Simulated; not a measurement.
Given:

```xyz
6
Lattice="4.7204 0.0076 0.0742 0.0076 4.7552 0.0412 0.0499 0.0278 3.1899" Properties=species:S:1:pos:R:3 pbc="T T T"
Sn     0.0000     0.0000     0.0000
Sn     2.3890     2.3953     1.6526
O      1.4351     1.4666     0.0570
O      3.8199     0.9327     1.6693
O      0.9581     3.8579     1.6360
O      3.2929     3.2963     0.0584
```

No spin polarisation.

Method: PBEsol, PAW, 420 eV (scalar-relativistic without spin-orbit coupling), earlier PAW set. k-mesh 7×7×10 (Γ-centred); smearing 0.05 eV (Fermi–Dirac).

Problem. Predict the band gap.

Solution. 1.13 eV.

Problem. What is the computed electron mass?

Solution. 0.18 mₑ along z, 0.20 mₑ across (at Γ).

Problem. Predict the stress (xx, yy, zz, yz, xz, xy; compression positive).

Solution. (3.99, 3.58, 4.75, -1.60, -2.85, -0.61) GPa.

The cells carry an imposed strain or load. Masses are band curvatures over ±0.01 Å⁻¹ around the edge. No phonon test of stability was made. The cell was made from SnO2 in the rutile structure (space group P4_2/mnm, No. 136) by this change: strain tensor (xx, yy, zz, yz, xz, xy) = (−1.01, −0.28, −0.67, +0.87, +1.56, +0.16) %.
